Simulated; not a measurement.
The reference is PtS2 in the CdI2 type structure (space group P-3m1, No. 164; a = 3.560 Å, c = 4.382 Å; layered; relaxed with 0.1 eV smearing). Axes: x lies along a and z along c of the hexagonal cell.

Method: PBEsol-D3(BJ)/PAW, spin-orbit coupling left out. This level pulls the layers much too close together: c comes out far shorter than in real PtS2, and the cell has no band gap, though the real material is a semiconductor. The response to strain below is that of this compressed layer stacking.

Base values:

| Property | Value |
|---|---|
| Shortest interatomic distance | 2.374 Å |
| Pressure | 0.0 GPa |

The change: uniaxial strain ε_xx = −1.50 %, all other strain components held at zero, atoms relaxed at fixed cell.

Question: What happens to the largest internal atomic displacement, energy relative to the base, shortest interatomic distance and pressure?

Answer: The largest internal atomic displacement comes out as 0.014 Å; the energy grows by 3.1 meV/atom; the shortest interatomic distance falls by 0.010 Å, from 2.374 Å to 2.364 Å; the pressure (mean of the normal stresses, compression positive) goes from zero to 2.0 GPa.

No phonon test of stability was made. All final runs are without spin polarisation.
